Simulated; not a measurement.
Defect: Cl vacancy in LaCl3 (P6_3/m), charge state +1. Computed with PBE, PAW (plane waves to 420 eV).

The input:

Input:
```yaml
crystal:
  lattice:
    - [15.19580022, 0.0, 0.0]
    - [-7.59790012, 13.15994902, 0.0]
    - [0.0, 0.0, 8.76926156]
  atoms:
    - { symbol: La, position: [0.3369481, 0.1586137, 0.3759089] }
    - { symbol: La, position: [0.3340375, 0.1688546, 0.8757909] }
    - { symbol: La, position: [0.3349567, 0.6688876, 0.3758112] }
    - { symbol: La, position: [0.3351615, 0.6694363, 0.8757207] }
    - { symbol: La, position: [0.8300219, 0.1652765, 0.3756571] }
    - { symbol: La, position: [0.8285584, 0.1645827, 0.8757986] }
    - { symbol: La, position: [0.8324705, 0.6670743, 0.375717] }
    - { symbol: La, position: [0.8328018, 0.6671236, 0.8755079] }
    - { symbol: La, position: [0.1620444, 0.3341662, 0.120124] }
    - { symbol: La, position: [0.1618789, 0.3345681, 0.6306873] }
    - { symbol: La, position: [0.1641199, 0.8310037, 0.1251193] }
    - { symbol: La, position: [0.1644669, 0.8312026, 0.6267126] }
    - { symbol: La, position: [0.6675361, 0.3354832, 0.1254793] }
    - { symbol: La, position: [0.6673197, 0.3348834, 0.626018] }
    - { symbol: La, position: [0.6675669, 0.8338883, 0.1261652] }
    - { symbol: La, position: [0.6672963, 0.8336033, 0.6261005] }
    - { symbol: Cl, position: [0.3013217, 0.345877, 0.8755483] }
    - { symbol: Cl, position: [0.3031186, 0.8467265, 0.3754175] }
    - { symbol: Cl, position: [0.3029287, 0.8456697, 0.8757883] }
    - { symbol: Cl, position: [0.803795, 0.3455519, 0.3750849] }
    - { symbol: Cl, position: [0.8039435, 0.3463585, 0.8751859] }
    - { symbol: Cl, position: [0.8044519, 0.847245, 0.3761714] }
    - { symbol: Cl, position: [0.8037623, 0.8472487, 0.8759869] }
    - { symbol: Cl, position: [0.2014252, 0.1638943, 0.1392327] }
    - { symbol: Cl, position: [0.2012781, 0.1638037, 0.6117167] }
    - { symbol: Cl, position: [0.1965007, 0.6517394, 0.126605] }
    - { symbol: Cl, position: [0.1965061, 0.6517667, 0.6248418] }
    - { symbol: Cl, position: [0.6939429, 0.1537549, 0.1256062] }
    - { symbol: Cl, position: [0.6936738, 0.1535686, 0.6260692] }
    - { symbol: Cl, position: [0.6947677, 0.6537106, 0.1260039] }
    - { symbol: Cl, position: [0.6949072, 0.6536135, 0.6261942] }
    - { symbol: Cl, position: [0.4529836, 0.3055671, 0.1337012] }
    - { symbol: Cl, position: [0.4530203, 0.3052531, 0.6181273] }
    - { symbol: Cl, position: [0.4570356, 0.8042436, 0.1256467] }
    - { symbol: Cl, position: [0.4570409, 0.8044619, 0.6262416] }
    - { symbol: Cl, position: [0.9581546, 0.3045228, 0.1256334] }
    - { symbol: Cl, position: [0.9584714, 0.3044308, 0.6253785] }
    - { symbol: Cl, position: [0.9580261, 0.8045049, 0.125461] }
    - { symbol: Cl, position: [0.9580372, 0.804467, 0.6262946] }
    - { symbol: Cl, position: [0.0489371, 0.2008398, 0.3756824] }
    - { symbol: Cl, position: [0.0426844, 0.1931082, 0.8752081] }
    - { symbol: Cl, position: [0.0420816, 0.6955724, 0.3760863] }
    - { symbol: Cl, position: [0.0417646, 0.6949126, 0.8755241] }
    - { symbol: Cl, position: [0.5424697, 0.1951841, 0.3750874] }
    - { symbol: Cl, position: [0.5397836, 0.1984843, 0.8758182] }
    - { symbol: Cl, position: [0.5408692, 0.696255, 0.3759269] }
    - { symbol: Cl, position: [0.5395774, 0.6946971, 0.8759445] }
    - { symbol: Cl, position: [0.154995, 0.4543194, 0.3754392] }
    - { symbol: Cl, position: [0.15156, 0.4594984, 0.8755026] }
    - { symbol: Cl, position: [0.1532815, 0.9590336, 0.3759772] }
    - { symbol: Cl, position: [0.1558453, 0.963115, 0.8756799] }
    - { symbol: Cl, position: [0.6527697, 0.4570844, 0.3758353] }
    - { symbol: Cl, position: [0.6506297, 0.4563803, 0.8757805] }
    - { symbol: Cl, position: [0.6529795, 0.9577244, 0.3758009] }
    - { symbol: Cl, position: [0.6531546, 0.9576173, 0.875944] }
    - { symbol: Cl, position: [0.3467547, 0.0422662, 0.1227074] }
    - { symbol: Cl, position: [0.3470593, 0.0421215, 0.6289891] }
    - { symbol: Cl, position: [0.3442176, 0.5356274, 0.1301199] }
    - { symbol: Cl, position: [0.3443539, 0.5355578, 0.6207842] }
    - { symbol: Cl, position: [0.8479856, 0.0447858, 0.1269845] }
    - { symbol: Cl, position: [0.8478097, 0.0445634, 0.6248579] }
    - { symbol: Cl, position: [0.845404, 0.5421904, 0.1254942] }
    - { symbol: Cl, position: [0.8456844, 0.5419542, 0.6261325] }
  symmetry: { detect: false }
basis:
  ecutwfc: 420
  ecutrho_ratio: 4
  xc_grid: 2
kpoints:
  mp_grid: { grid: [1, 1, 1] }
hamiltonian:
  xc: pbe
  dispersion: none
  pseudopotentials: { kind: paw }
total_charge: 1
scf:
  occupations: { method: fermi_dirac, width: 0.01 }
  n_extra_bands: 20
  lower_state_search: "off"
relax:
  f_tol: 0.025
  max_steps: 70
  adjacent_minimum: "off"
  escape_saddle: false
output:
  forces: true
```

Output (shortened: later set-up and iteration lines, positions, band rows cut):

```
Relaxation: its limit of steps is 70 (relax.max_steps)
WARN dft: RAYON_NUM_THREADS=4 ignored (pool sized by the plan → 4); use --threads N
Pseudopotentials: kind: paw
Pseudopotential: La, paw, valence charge 11
Pseudopotential: Cl, paw, valence charge 7
Functional definition: PBE
Crystal: 63 atoms, lattice volume = 1753.641 Å³
Basis set: ecut = 420 eV, 34367 PW (Γ), exchange–correlation on 216×216×120 points (8 copies of the dense FFT grid, shifted against one another)
Bands: 272, of which v1, the nominal top of the filled ones, is band 252 counted from 1 (251 counted from 0)
Symmetry: 1 space group operations
k-points: 1
Initial density: superposition of atomic densities (neutral atoms scaled as one to the charged cell's electrons …
Initial wavefunctions: pseudopotential atomic-orbital guess
Eigensolver: davidson (1 slots, one band per worker (no LLC map))
Functional: x = pbe(κ = 0.804, μ = 0.2195149727645171), c = pbe(β = 0.06672455060314922)
SCF iter   1: F=—  HF=-150896.405947 eV  |F-HF|=—  |Δ(HF+E_count)|=         —  Δρ=2.86e-3  dr2=1.38e-1  ethr=1.77e-3  ⟨swp⟩=8.0  Hψ=1098  notcnv=0
all-band conjugate gradients solve this SCF's bands
preconditioner: auto → Resta (q_TF=auto, 2.216 Å⁻¹)
SCF iter   2: F=—  HF=-150896.421154 eV  |F-HF|=—  |Δ(HF+E_count)|=   1.52e-2  Δρ=1.49e-3  dr2=3.71e-2  ethr=2.74e-5  ⟨swp⟩=7.0  Hψ=664  notcnv=0
SCF iter   3: F=—  HF=-150896.436105 eV  |F-HF|=—  |Δ(HF+E_count)|=   1.50e-2  Δρ=2.75e-4  dr2=2.15e-3  ethr=7.35e-6  ⟨swp⟩=10.0  Hψ=611  notcnv=0
SCF iter   4: F=—  HF=-150896.436096 eV  |F-HF|=—  |Δ(HF+E_count)|=   9.10e-6  Δρ=8.18e-5  dr2=3.66e-4  ethr=4.26e-7  ⟨swp⟩=5.0  Hψ=641  notcnv=0
SCF iter   5: F=—  HF=-150896.436144 eV  |F-HF|=—  |Δ(HF+E_count)|=   4.77e-5  Δρ=3.43e-5  dr2=6.01e-5  ethr=7.26e-8  ⟨swp⟩=3.0  Hψ=418  notcnv=0
SCF iter   6: F=-150896.436155 eV  HF=-150896.436154 eV  |F-HF|=1.76e-6  |Δ(HF+E_count)|=   9.92e-6  Δρ=8.18e-6  dr2=2.41e-6  ethr=3.10e-9  ⟨swp⟩=4.0  Hψ=921  notcnv=0
SCF 1 converged in 6 iterations: F = -150896.436155 eV  dr2 = 2.41e-6
relax step   1: F+E_penalty+E_count = -150896.43615534 eV  Δ(F+E_penalty+E_count) = +0.000e0 eV  max|allowed force component| = 4.541e-1 eV/Å  Δτ_max = 0.0000 Å  (6 SCF iters, dr2 threshold 1.56e-5 eV, accepted)
density extrapolation: transplant  |δρ|_rms = 2.044e-2 e/Å³  SAD shift = 4.507e-2 e/Å³
SCF 2 converged in 6 iterations: F = -150896.472179 eV  dr2 = 6.53e-6
relax step   2: F+E_penalty+E_count = -150896.47217940 eV  Δ(F+E_penalty+E_count) = -3.602e-2 eV  max|allowed force component| = 9.097e-1 eV/Å  Δτ_max = 0.1862 Å  (6 SCF iters, dr2 threshold 1.29e-5 eV, accepted)
density extrapolation: transplant  |δρ|_rms = 2.044e-2 e/Å³  SAD shift = 4.791e-2 e/Å³
SCF 3 converged in 5 iterations: F = -150896.385619 eV  dr2 = 2.32e-5
relax step   3: F+E_penalty+E_count = -150896.38561877 eV  Δ(F+E_penalty+E_count) = +8.656e-2 eV  max|allowed force component| = 6.123e-1 eV/Å  Δτ_max = 0.2000 Å  (5 SCF iters, dr2 threshold 5.17e-5 eV, rejected (line search))
density extrapolation: transplant  |δρ|_rms = 2.046e-2 e/Å³  SAD shift = 4.208e-2 e/Å³
SCF 4 converged in 8 iterations: F = -150896.585138 eV  dr2 = 2.67e-8
relax step   4: F+E_penalty+E_count = -150896.58513831 eV  Δ(F+E_penalty+E_count) = -1.130e-1 eV  max|allowed force component| = 1.047e-1 eV/Å  Δτ_max = 0.0959 Å  (8 SCF iters, accepted)
density extrapolation: transplant  |δρ|_rms = 2.043e-2 e/Å³  SAD shift = 8.390e-3 e/Å³
SCF 5 converged in 6 iterations: F = -150896.592450 eV  dr2 = 1.38e-7
relax step   5: F+E_penalty+E_count = -150896.59245011 eV  Δ(F+E_penalty+E_count) = -7.312e-3 eV  max|allowed force component| = 4.000e-2 eV/Å  Δτ_max = 0.0256 Å  (6 SCF iters, dr2 threshold 6.85e-7 eV, accepted)
density extrapolation: transplant  |δρ|_rms = 2.043e-2 e/Å³  SAD shift = 2.252e-3 e/Å³
SCF 6 converged in 6 iterations: F = -150896.593360 eV  dr2 = 1.10e-8
relax step   6: F+E_penalty+E_count = -150896.59335993 eV  Δ(F+E_penalty+E_count) = -9.098e-4 eV  max|allowed force component| = 6.325e-3 eV/Å  Δτ_max = 0.0083 Å  (6 SCF iters, accepted)
SCF converged after 6 iterations
Free energy (F): -150896.593360 eV
Harris-Foulkes:  -150896.593360 eV  (|F-HF|=0.00e0)
Internal energy: -150896.593360 eV  (E = F + TS)
E sigma→0 (E₀):  -150896.593360 eV
Fermi energy:    5.478010 eV
--- Per-component energies (eV) ---
  E_band       = -2149.936096
  E_kinetic    = 10605.133867
  E_local      = -20904.309673  (includes V_loc(G=0)·N_el)
  E_nonlocal   = 2873.192060
  E_hartree    = 7124.251379
  E_xc         = -7260.421564
  E_vxc        = -8090.147770  (∫ρ·V_xc dr)
  E_paw        = -117656.276826  (= ΣΔE_a)
  E_vpaw       = -882.311125  (= ΣTr[D̂ρ^β])
  E_aug_tail   = 0.004255  (compensation charges beyond the density's cutoff)
  E_ewald      = -25678.166859
  E_smearing   = -0.000000  (= −TS)
  E_closure    = 0.000000  (closes the sum)
  E_deformation_potential = 12.227795  (in the stress; not in F)
  Σ components = -150896.593360   (vs F -150896.593360, Δ=0.00e0)
  [band-id]    e_kinetic+e_local+e_nonlocal+2·e_hartree+e_vxc+e_vpaw+e_augmentation_tail = -2149.935627   (vs E_band -2149.936096, Δ=4.69e-4)
--- Forces (eV/Å), atoms counted from 1 ---
  atom   1  La    -0.00200515     0.00035990     0.00026766
  atom   2  La    -0.00163502    -0.00079015    -0.00013643
  atom   3  La     0.00269838     0.00180869    -0.00003792
  atom   4  La     0.00408382    -0.00082540     0.00016135
  atom   5  La     0.00094509    -0.00329252    -0.00001161
  atom   6  La     0.00088536    -0.00352259     0.00012644
  atom   7  La    -0.00293500     0.00150808     0.00001790
  atom   8  La    -0.00255529     0.00260837    -0.00002016
  atom   9  La    -0.00400923     0.00632486     0.00287900
  atom  10  La    -0.00425903     0.00610675    -0.00281705
  atom  11  La     0.00131729    -0.00489327    -0.00011949
  atom  12  La     0.00138932    -0.00487032     0.00018107
  atom  13  La     0.00541920    -0.00096468    -0.00107599
  atom  14  La     0.00533253    -0.00100248     0.00112977
  atom  15  La    -0.00373786     0.00216454    -0.00002707
  atom  16  La    -0.00383734     0.00215292     0.00000300
  atom  17  Cl     0.00084026     0.00006708    -0.00007866
  atom  18  Cl    -0.00239222     0.00079019     0.00003105
  atom  19  Cl    -0.00226593     0.00169784    -0.00000063
  atom  20  Cl    -0.00283118     0.00069520    -0.00001822
  atom  21  Cl    -0.00329331     0.00076326     0.00001555
  atom  22  Cl     0.00334134    -0.00073800    -0.00001395
  atom  23  Cl     0.00348145    -0.00110492    -0.00000849
  atom  24  Cl     0.00270765    -0.00199133     0.00226307
  atom  25  Cl     0.00290301    -0.00210225    -0.00225138
  atom  26  Cl    -0.00243249     0.00209687     0.00080230
  atom  27  Cl    -0.00241519     0.00207491    -0.00080939
  atom  28  Cl    -0.00113171     0.00244943    -0.00059505
  atom  29  Cl    -0.00107359     0.00243419     0.00058786
  atom  30  Cl     0.00307071    -0.00274295     0.00010130
  atom  31  Cl     0.00307532    -0.00273686    -0.00011409
  atom  32  Cl    -0.00153438     0.00117298     0.00031018
  atom  33  Cl    -0.00135184     0.00130407    -0.00035420
  atom  34  Cl    -0.00031528    -0.00088649     0.00012151
  atom  35  Cl    -0.00028336    -0.00092208    -0.00011559
  atom  36  Cl     0.00023958    -0.00010512    -0.00104322
  atom  37  Cl     0.00024456    -0.00002449     0.00081700
  atom  38  Cl     0.00009797     0.00094066    -0.00015045
  atom  39  Cl     0.00011051     0.00096019     0.00013614
  atom  40  Cl     0.00351820    -0.00004377     0.00021856
  atom  41  Cl    -0.00003413    -0.00203835    -0.00012152
  atom  42  Cl     0.00092501     0.00043239     0.00000125
  atom  43  Cl     0.00061787     0.00048734    -0.00003019
  atom  44  Cl    -0.00238199    -0.00160289    -0.00001218
  atom  45  Cl    -0.00272838    -0.00142310    -0.00001709
  atom  46  Cl    -0.00041509    -0.00057919     0.00003145
  atom  47  Cl    -0.00034269    -0.00042152     0.00000645
  atom  48  Cl     0.00327771    -0.00480938     0.00010056
  atom  49  Cl     0.00127376    -0.00082067    -0.00011670
  atom  50  Cl    -0.00007173     0.00123919    -0.00005651
  atom  51  Cl     0.00031116     0.00205129    -0.00004531
  atom  52  Cl    -0.00160011    -0.00008723     0.00002997
  atom  53  Cl    -0.00065847    -0.00155647     0.00002039
  atom  54  Cl     0.00102720     0.00135734     0.00001227
  atom  55  Cl     0.00090498    -0.00003089    -0.00001288
  atom  56  Cl     0.00266629     0.00047194    -0.00202984
  atom  57  Cl     0.00255993     0.00051309     0.00194731
  atom  58  Cl    -0.00190835    -0.00092399     0.00018245
  atom  59  Cl    -0.00192843    -0.00086357    -0.00023708
  atom  60  Cl    -0.00125511     0.00141034     0.00043967
  atom  61  Cl    -0.00125236     0.00146467    -0.00046765
  atom  62  Cl     0.00081386    -0.00061651    -0.00024239
  atom  63  Cl     0.00080177    -0.00057817     0.00024638
  max |Σ_I F_I| component: 9.86e-6 eV/Å
--- Band table ---
  band table: none
--- Relaxed structure (6 steps of the walk, 5 accepted, 0 SCFs on fresh bases) ---
  F+E_penalty+E_count = -150896.59335993 eV   max|allowed force component| = 6.325e-3 eV/Å
```
